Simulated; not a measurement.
```yaml
crystal:
  lattice:
    - [15.47150, 0.00000, 0.00000]
    - [0.00000, 5.46878, 0.14865]
    - [0.00000, -0.68951, 25.22989]
  atoms:
    - { symbol: Si, position: [0.30596, 0.60290, 0.11931] }
    - { symbol: Si, position: [0.55682, 0.57819, 0.12120] }
    - { symbol: Si, position: [0.80596, 0.55332, 0.12508] }
    - { symbol: Si, position: [0.05510, 0.57815, 0.12121] }
    - { symbol: Si, position: [0.42951, 0.34509, 0.12421] }
    - { symbol: Si, position: [0.67977, 0.31162, 0.11922] }
    - { symbol: Si, position: [0.93214, 0.31160, 0.11922] }
    - { symbol: Si, position: [0.18240, 0.34506, 0.12421] }
    - { symbol: Si, position: [0.43490, 0.15176, 0.04236] }
    - { symbol: Si, position: [0.68649, 0.07195, 0.04008] }
    - { symbol: Si, position: [0.92544, 0.07189, 0.04008] }
    - { symbol: Si, position: [0.17700, 0.15175, 0.04235] }
    - { symbol: Si, position: [0.54686, 0.78924, 0.03985] }
    - { symbol: Si, position: [0.80596, 0.75365, 0.04480] }
    - { symbol: Si, position: [0.06506, 0.78914, 0.03985] }
    - { symbol: Si, position: [0.30596, 0.85039, 0.04065] }
    - { symbol: Si, position: [0.05607, 0.57812, 0.27452] }
    - { symbol: Si, position: [0.30596, 0.57823, 0.27415] }
    - { symbol: Si, position: [0.55584, 0.57812, 0.27452] }
    - { symbol: Si, position: [0.80596, 0.57739, 0.27520] }
    - { symbol: Si, position: [0.18079, 0.32886, 0.27526] }
    - { symbol: Si, position: [0.43113, 0.32886, 0.27526] }
    - { symbol: Si, position: [0.68102, 0.32799, 0.27393] }
    - { symbol: Si, position: [0.93089, 0.32799, 0.27393] }
    - { symbol: Si, position: [0.18104, 0.08080, 0.19858] }
    - { symbol: Si, position: [0.43088, 0.08081, 0.19858] }
    - { symbol: Si, position: [0.68069, 0.07445, 0.19768] }
    - { symbol: Si, position: [0.93123, 0.07444, 0.19768] }
    - { symbol: Si, position: [0.30596, 0.83387, 0.19834] }
    - { symbol: Si, position: [0.55611, 0.82838, 0.19791] }
    - { symbol: Si, position: [0.80596, 0.82416, 0.19845] }
    - { symbol: Si, position: [0.05580, 0.82837, 0.19791] }
    - { symbol: Si, position: [0.80596, 0.57256, 0.42738] }
    - { symbol: Si, position: [0.05611, 0.57806, 0.42782] }
    - { symbol: Si, position: [0.30596, 0.58227, 0.42728] }
    - { symbol: Si, position: [0.55580, 0.57806, 0.42782] }
    - { symbol: Si, position: [0.93088, 0.32562, 0.42714] }
    - { symbol: Si, position: [0.18069, 0.33198, 0.42804] }
    - { symbol: Si, position: [0.43123, 0.33199, 0.42804] }
    - { symbol: Si, position: [0.68104, 0.32563, 0.42714] }
    - { symbol: Si, position: [0.93113, 0.07757, 0.35047] }
    - { symbol: Si, position: [0.18102, 0.07844, 0.35180] }
    - { symbol: Si, position: [0.43089, 0.07844, 0.35180] }
    - { symbol: Si, position: [0.68079, 0.07757, 0.35047] }
    - { symbol: Si, position: [0.05584, 0.82831, 0.35121] }
    - { symbol: Si, position: [0.30596, 0.82904, 0.35053] }
    - { symbol: Si, position: [0.55607, 0.82831, 0.35121] }
    - { symbol: Si, position: [0.80596, 0.82820, 0.35158] }
    - { symbol: Si, position: [0.56506, 0.61730, 0.58588] }
    - { symbol: Si, position: [0.80596, 0.55604, 0.58508] }
    - { symbol: Si, position: [0.04686, 0.61719, 0.58588] }
    - { symbol: Si, position: [0.30596, 0.65278, 0.58093] }
    - { symbol: Si, position: [0.67700, 0.25468, 0.58338] }
    - { symbol: Si, position: [0.93490, 0.25467, 0.58337] }
    - { symbol: Si, position: [0.18649, 0.33449, 0.58565] }
    - { symbol: Si, position: [0.42544, 0.33454, 0.58565] }
    - { symbol: Si, position: [0.68240, 0.06137, 0.50152] }
    - { symbol: Si, position: [0.92951, 0.06135, 0.50151] }
    - { symbol: Si, position: [0.17977, 0.09481, 0.50651] }
    - { symbol: Si, position: [0.43214, 0.09483, 0.50651] }
    - { symbol: Si, position: [0.80596, 0.80353, 0.50642] }
    - { symbol: Si, position: [0.05682, 0.82825, 0.50453] }
    - { symbol: Si, position: [0.30596, 0.85311, 0.50064] }
    - { symbol: Si, position: [0.55510, 0.82828, 0.50452] }
    - { symbol: Zr, position: [0.90628, 0.46590, 0.67375] }
    - { symbol: Zr, position: [0.70569, 0.46590, 0.67376] }
    - { symbol: Zr, position: [0.80598, 0.95943, 0.67036] }
    - { symbol: Zr, position: [0.50622, 0.44717, 0.67602] }
    - { symbol: Zr, position: [0.60616, 0.95471, 0.67277] }
    - { symbol: Zr, position: [0.30598, 0.43936, 0.67285] }
    - { symbol: Zr, position: [0.40607, 0.94866, 0.67097] }
    - { symbol: Zr, position: [0.10574, 0.44719, 0.67602] }
    - { symbol: Zr, position: [0.20589, 0.94866, 0.67097] }
    - { symbol: Zr, position: [0.00580, 0.95472, 0.67277] }
    - { symbol: Zr, position: [0.90555, 0.45886, 0.81299] }
    - { symbol: Zr, position: [0.70642, 0.45885, 0.81299] }
    - { symbol: Zr, position: [0.80598, 0.96017, 0.81283] }
    - { symbol: Zr, position: [0.50574, 0.45106, 0.81301] }
    - { symbol: Zr, position: [0.60622, 0.95537, 0.81272] }
    - { symbol: Zr, position: [0.30598, 0.44626, 0.81290] }
    - { symbol: Zr, position: [0.40555, 0.94758, 0.81274] }
    - { symbol: Zr, position: [0.10622, 0.45106, 0.81301] }
    - { symbol: Zr, position: [0.20642, 0.94758, 0.81274] }
    - { symbol: Zr, position: [0.00574, 0.95538, 0.81272] }
    - { symbol: B, position: [0.90552, 0.12613, 0.74160] }
    - { symbol: B, position: [0.70644, 0.12613, 0.74161] }
    - { symbol: B, position: [0.80598, 0.62903, 0.74190] }
    - { symbol: B, position: [0.50578, 0.11525, 0.74206] }
    - { symbol: B, position: [0.60604, 0.62387, 0.74252] }
    - { symbol: B, position: [0.30598, 0.11049, 0.74128] }
    - { symbol: B, position: [0.40564, 0.61496, 0.74173] }
    - { symbol: B, position: [0.10619, 0.11526, 0.74206] }
    - { symbol: B, position: [0.20632, 0.61497, 0.74173] }
    - { symbol: B, position: [0.00592, 0.62388, 0.74252] }
    - { symbol: B, position: [0.80598, 0.29311, 0.74157] }
    - { symbol: B, position: [0.60640, 0.28769, 0.74225] }
    - { symbol: B, position: [0.70633, 0.79473, 0.74165] }
    - { symbol: B, position: [0.40574, 0.27840, 0.74211] }
    - { symbol: B, position: [0.50570, 0.78468, 0.74189] }
    - { symbol: B, position: [0.20622, 0.27841, 0.74211] }
    - { symbol: B, position: [0.30598, 0.77937, 0.74124] }
    - { symbol: B, position: [0.00556, 0.28770, 0.74225] }
    - { symbol: B, position: [0.10626, 0.78470, 0.74189] }
    - { symbol: B, position: [0.90563, 0.79474, 0.74165] }
    - { symbol: Zr, position: [0.90607, 0.45778, 0.95476] }
    - { symbol: Zr, position: [0.70589, 0.45777, 0.95476] }
    - { symbol: Zr, position: [0.80598, 0.96707, 0.95288] }
    - { symbol: Zr, position: [0.50580, 0.45171, 0.95296] }
    - { symbol: Zr, position: [0.60574, 0.95924, 0.94970] }
    - { symbol: Zr, position: [0.30598, 0.44700, 0.95537] }
    - { symbol: Zr, position: [0.40628, 0.94053, 0.95197] }
    - { symbol: Zr, position: [0.10616, 0.45172, 0.95296] }
    - { symbol: Zr, position: [0.20569, 0.94053, 0.95197] }
    - { symbol: Zr, position: [0.00622, 0.95926, 0.94971] }
    - { symbol: B, position: [0.90574, 0.12803, 0.88362] }
    - { symbol: B, position: [0.70622, 0.12802, 0.88361] }
    - { symbol: B, position: [0.80598, 0.62706, 0.88448] }
    - { symbol: B, position: [0.50556, 0.11873, 0.88348] }
    - { symbol: B, position: [0.60626, 0.62174, 0.88384] }
    - { symbol: B, position: [0.30598, 0.11332, 0.88415] }
    - { symbol: B, position: [0.40563, 0.61170, 0.88408] }
    - { symbol: B, position: [0.10640, 0.11874, 0.88348] }
    - { symbol: B, position: [0.20633, 0.61170, 0.88408] }
    - { symbol: B, position: [0.00570, 0.62175, 0.88384] }
    - { symbol: B, position: [0.80598, 0.29594, 0.88445] }
    - { symbol: B, position: [0.60619, 0.29117, 0.88367] }
    - { symbol: B, position: [0.70632, 0.79146, 0.88400] }
    - { symbol: B, position: [0.40552, 0.28030, 0.88412] }
    - { symbol: B, position: [0.50592, 0.78255, 0.88321] }
    - { symbol: B, position: [0.20644, 0.28031, 0.88412] }
    - { symbol: B, position: [0.30598, 0.77740, 0.88383] }
    - { symbol: B, position: [0.00578, 0.29118, 0.88367] }
    - { symbol: B, position: [0.10604, 0.78256, 0.88321] }
    - { symbol: B, position: [0.90564, 0.79147, 0.88400] }
```

The first 64 atoms are the substrate (Si), the rest the film (ZrB2).

All values below come from PBE (plane waves to 420 eV, PAW). No spin–orbit coupling; the runs are not spin-polarised; PBE gaps are too small against experiment. Its k-point mesh 2×5×1, Fermi–Dirac width 0.05 eV.

Task: Describe the bonding at the interfaces and give the barriers.

Result: A periodic stack without vacuum, ZrB2 (0 0 1) on silicon (1 1 0) (film strained to the substrate, started from cuts of the bulks and a machine-learned relaxation; slabs Si64 and Zr30B40, which can lie off the formulas): substrate slab Si64, film Zr30B40, surface cells [[0, 4], [-1, 0]] and [[-5, 0], [-1, -2]], film strained by -2.4 and -0.4 %, outermost planes Si/Si and Zr/Zr as cut, which need not be the usual terminations and can put a slab off its formula.
- interface area = 84.6 Å²
- period = 25.24 Å
- heights between the nearest atoms of the two slabs at the two interfaces = 2.13 and 2.13 Å
- Si–Zr contacts across the interfaces within 1.22 times the sum of covalent radii = 48, mean 2.93 Å
- hole barrier (PBE) = 0.40 eV
- electron barrier (PBE) = 0.21 eV
